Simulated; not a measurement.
Take BeS in the zinc blende structure (space group F-43m, No. 216; a = 4.876 Å) as the base. Axes: x, y, z lie along the cube axes.

All numbers come from DFT with PBE, PAW potentials and a 420 eV plane-wave cutoff, no spin-orbit coupling, earlier PAW set.

Before the change:

Valence-band top at Γ: 0.00, 0.00, 0.00 eV
Band gap: 3.15 eV

Now apply this change: biaxial strain +1.23 %, plane normal [110], relaxed out of plane (Cartesian); in-plane vectors clamped, the third vector and the atoms free.

Problem. What happens to the valence-band top at Γ, band gap, energy relative to the base and ratio −ε⊥/ε∥?

Solution. The valence-band top at Γ (three highest levels, from the VBM) goes from 0.00, 0.00, 0.00 eV to 0.00, -0.11, -0.12 eV; the band gap decreases by 0.06 eV, from 3.15 eV to 3.09 eV; the energy goes up by 2.9 meV/atom; the ratio −ε⊥/ε∥ comes out as 0.43.

A biaxial case was relaxed in a doubled cell and then solved in the primitive one. Gaps are read on the SCF mesh and a high-symmetry path. No phonon test of stability was made.
